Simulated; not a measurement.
For cotunnite ZrO2 (model structure), PBEsol (PAW) gives:

* **equilibrium volume per atom**: 9.94 Å³/atom
* **formation enthalpy**: -3.454 eV/atom

Question: What does r²SCAN (plane waves, PAW) give for the same quantities?

Answer: 
- equilibrium volume per atom: 10.11 Å³/atom (rises by 1.7 %)
- formation enthalpy: -3.658 eV/atom (moves by -0.204 eV/atom)

Changes are worked out from the printed values.

Unless a cell is named, each level is at its own relaxed cell (PBEsol 9.94, r²SCAN 10.11 Å³/atom).

The program's density-functional and Hartree–Fock values are scalar-relativistic unless marked +SOC, with PAW data made under PBE.

A model structure was made by putting elements into a prototype or built by hand; it is no filed structure, need not be a known phase, and can be a saddle point held by its symmetry.
